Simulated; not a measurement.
A self-consistent single point of LiH₄BrO₂ (P-1, 16 atoms in the cell) with the unnamed code

Method of the run: PBEsol, default PAW files made with PBE (plane waves; the unnamed code).

Input:

Unnamed-code input:
```yaml
# LiH4BrO2
crystal:
  lattice:
    - [5.380662, 0.000000, 0.000000]
    - [2.686203, 5.912647, 0.000000]
    - [0.900148, 2.756606, 5.821056]
  atoms:
    - { symbol: Br, position_ang: [1.912193, 1.364475, 1.357587] }
    - { symbol: Br, position_ang: [7.054820, 7.304778, 4.463469] }
    - { symbol: Li, position_ang: [3.112781, 3.566421, 2.811570] }
    - { symbol: Li, position_ang: [5.854232, 5.102832, 3.009486] }
    - { symbol: O, position_ang: [7.499121, 5.059938, 1.717794] }
    - { symbol: O, position_ang: [1.467892, 3.609315, 4.103262] }
    - { symbol: O, position_ang: [4.852445, 3.645484, 1.696256] }
    - { symbol: O, position_ang: [4.114568, 5.023769, 4.124800] }
    - { symbol: H, position_ang: [7.810305, 5.826685, 1.816169] }
    - { symbol: H, position_ang: [1.156708, 2.842568, 4.004887] }
    - { symbol: H, position_ang: [5.503827, 3.121089, 1.746317] }
    - { symbol: H, position_ang: [3.463186, 5.548164, 4.074739] }
    - { symbol: H, position_ang: [4.924061, 4.000071, 0.943011] }
    - { symbol: H, position_ang: [4.042952, 4.669182, 4.878045] }
    - { symbol: H, position_ang: [7.425341, 4.974499, 0.890622] }
    - { symbol: H, position_ang: [1.541672, 3.694754, 4.930434] }
kpoints:
  mp_grid:
    grid: [4, 3, 3]
hamiltonian:
  xc: pbesol
  pseudopotentials:
    kind: paw
scf:
  occupations:
    method: fermi_dirac
    width: 0.1 eV
output:
  forces: true
  eigenvalues: true
  stress: true
```

Log, with long lists cut:

```
WARN basis.ecutwfc = 420 eV, the default
WARN dft: RAYON_NUM_THREADS=1 ignored (pool sized by the plan → 1); use --threads N
Pseudopotentials: kind: paw
Pseudopotential: Br, paw, valence charge 7
Pseudopotential: Li, paw, valence charge 3
Pseudopotential: O, paw, valence charge 6
Pseudopotential: H, paw, valence charge 1
Crystal: 16 atoms, lattice volume = 185.191 Å³
Basis set: ecut = 420 eV, 3613 PW (Γ), exchange–correlation on 72×90×90 points (8 copies of the dense FFT grid, shifted against one another)
Bands: 42, of which v1, the nominal top of the filled ones, is band 26 counted from 1 (25 counted from 0)
Symmetry: 2 space group operations
Space group: P-1 (ITA 2), of the structure as read, at distance tolerance 5.7e-5 Å
k-points: 19 of 36
PAW frozen core: Br, regenerated for the run's functional, and the local potential with it
PAW frozen core: O, regenerated for the run's functional, and the local potential with it
Initial density: superposition of atomic densities (neutral atoms: chi_scale 0, normalization atom), corrected by the library's trained network
Initial wavefunctions: pseudopotential atomic-orbital guess
Eigensolver: davidson
Functional: x = pbesol(κ = 0.804, μ = 0.12345679012345678), c = pbesol(β = 0.046)
SCF iter   1: F=—  HF=-8250.788857 eV  |F-HF|=—  |Δ(HF+E_count)|=         —  Δρ=5.28e-3  dr2=3.37e-2  ethr=1.77e-3  ⟨swp⟩=7.6  Hψ=4350  notcnv=0  defer=55
all-band conjugate gradients solve this SCF's bands
preconditioner: auto → Resta (q_TF=auto, 2.208 Å⁻¹)
SCF iter   2: F=—  HF=-8250.762372 eV  |F-HF|=—  |Δ(HF+E_count)|=   2.65e-2  Δρ=1.74e-3  dr2=2.74e-3  ethr=6.47e-5  ⟨swp⟩=2.0  Hψ=1178  notcnv=0  defer=65
SCF iter   3: F=—  HF=-8250.758718 eV  |F-HF|=—  |Δ(HF+E_count)|=   3.65e-3  Δρ=6.80e-4  dr2=5.06e-4  ethr=5.26e-6  ⟨swp⟩=2.0  Hψ=1106  notcnv=0  defer=65
SCF iter   4: F=—  HF=-8250.758387 eV  |F-HF|=—  |Δ(HF+E_count)|=   3.31e-4  Δρ=1.11e-4  dr2=2.48e-5  ethr=9.73e-7  ⟨swp⟩=2.6  Hψ=1105  notcnv=0  defer=65
SCF iter   5: F=—  HF=-8250.758450 eV  |F-HF|=—  |Δ(HF+E_count)|=   6.29e-5  Δρ=3.16e-5  dr2=1.55e-6  ethr=4.77e-8  ⟨swp⟩=2.2  Hψ=1020  notcnv=0  defer=65
SCF iter   6: F=—  HF=-8250.758452 eV  |F-HF|=—  |Δ(HF+E_count)|=   2.22e-6  Δρ=1.34e-5  dr2=2.29e-7  ethr=2.99e-9  ⟨swp⟩=2.0  Hψ=1034  notcnv=0  defer=65
SCF iter   7: F=-8250.758452 eV  HF=-8250.758452 eV  |F-HF|=3.48e-9  |Δ(HF+E_count)|=   4.92e-8  Δρ=5.15e-6  dr2=3.58e-8  ethr=1.92e-10  ⟨swp⟩=13.8  Hψ=5129  notcnv=0
SCF 1 converged in 7 iterations: F = -8250.758452 eV  dr2 = 3.58e-8
SCF converged after 7 iterations
Free energy (F): -8250.758452 eV
Harris-Foulkes:  -8250.758452 eV  (|F-HF|=3.48e-9)
Internal energy: -8250.758452 eV  (E = F + TS)
E sigma→0 (E₀):  -8250.758452 eV
Fermi energy:    2.571452 eV
--- Per-component energies (eV) ---
  E_band       = -530.110293
  E_kinetic    = 1155.088288
  E_local      = -3324.801158  (includes V_loc(G=0)·N_el)
  E_nonlocal   = 295.805485
  E_hartree    = 1127.818588
  E_xc         = -907.927517
  E_vxc        = -702.710868  (∫ρ·V_xc dr)
  E_paw        = -5070.517538  (= ΣΔE_a)
  E_vpaw       = -209.127173  (= ΣTr[D̂ρ^β])
  E_aug_tail   = -0.002721  (compensation charges beyond the density's cutoff)
  E_ewald      = -1526.547572
  E_core_change = 0.325692  (= ΣΔE_core)
  E_smearing   = -0.000000  (= −TS)
  E_closure    = -0.000000  (closes the sum)
  Σ components = -8250.758452   (vs F -8250.758452, Δ=0.00e0)
--- Forces (eV/Å), atoms counted from 1 ---
  atom   1  Br    -0.04492983     0.11073373     0.06486833
  atom   2  Br     0.04492983    -0.11073373    -0.06486833
  atom   3  Li     0.26613645    -0.16194239    -0.09605985
  atom   4  Li    -0.26613645     0.16194239     0.09605985
  atom   5  O     -3.00784806    -8.65466272     9.32606344
  atom   6  O      3.00784806     8.65466272    -9.32606344
  atom   7  O     -8.66141945     2.32669681     9.01270981
  atom   8  O      8.66141945    -2.32669681    -9.01270981
  atom   9  H      4.45227580    10.46254335     1.81155747
  atom  10  H     -4.45227580   -10.46254335    -1.81155747
  atom  11  H      8.11931856    -7.31927085     0.84200920
  atom  12  H     -8.11931856     7.31927085    -0.84200920
  atom  13  H      0.54857652     4.88249403    -9.99600876
  atom  14  H     -0.54857652    -4.88249403     9.99600876
  atom  15  H     -1.43363441    -1.77312327   -11.05631997
  atom  16  H      1.43363441     1.77312327    11.05631997
  max |Σ_I F_I| component: 0.00e0 eV/Å
--- Stress (GPa, compression-positive) ---
       10.939088      -1.173958       2.412649
       -1.173959      22.281549      -3.012020
        2.412649      -3.012021      28.083585
  P = ⅓ Tr σ = 20.4347 GPa (204.347 kbar)
  The stress holds the Pulay correction. Without it, at fixed plane waves, as pw.x and ABINIT print it: P = 19.9955 GPa
--- Band table (eV; the first three rows and the last of 19) ---
  k-point 0: bands = ["-42.8828", "-42.8752", "-21.8793", "-21.7869", "-21.4621", "-21.4226", "-12.0735", "-11.9118", "-9.3099", "-9.2956", "-8.9096", "-8.8510", "-5.7905", "-5.2819", "-4.6386", "-4.4886", "-3.0945", "-3.0207", "-2.5578", "-2.2401", [...]
  k-point 1: bands = ["-42.8828", "-42.8752", "-21.8649", "-21.8008", "-21.4568", "-21.4285", "-12.0627", "-11.9598", "-9.2985", "-9.2291", "-8.9286", "-8.8330", "-5.7140", "-5.2722", "-4.7356", "-4.4609", "-3.1408", "-2.9917", "-2.5181", "-2.3104", [...]
  k-point 2: bands = ["-42.8828", "-42.8752", "-21.8646", "-21.8000", "-21.4625", "-21.4234", "-12.0855", "-11.9409", "-9.3030", "-9.2578", "-8.8768", "-8.8544", "-5.7022", "-5.2442", "-4.7250", "-4.4953", "-3.0883", "-3.0367", "-2.4965", "-2.2217", [...]
  k-point 18: bands = ["-42.8797", "-42.8783", "-21.8463", "-21.7961", "-21.4840", "-21.4255", "-12.0585", "-11.9771", "-9.2978", "-9.2148", "-8.9263", "-8.8420", "-5.6990", "-5.2940", "-4.6872", "-4.4274", "-3.1405", "-2.9711", "-2.5348", [...]
```

The run converged in 7 iterations.

The starting cell comes from a database of published, mostly measured structures (it also holds non-ambient and calculated ones), without a prior relaxation at this level. Its lattice was rescaled by a random factor within 2.5 % of one. The O–H bonds of the water molecules are much too short, as is usual for hydrogen positions refined from X-ray diffraction. They cause the forces of over 10 eV/Å on O and H and most of the pressure of about 20 GPa, which therefore doesn't show how far the cell is from its equilibrium volume. Relax the hydrogen positions before reading the pressure that way. The unnamed code's pressure includes its estimate of the finite-basis (Pulay) stress.
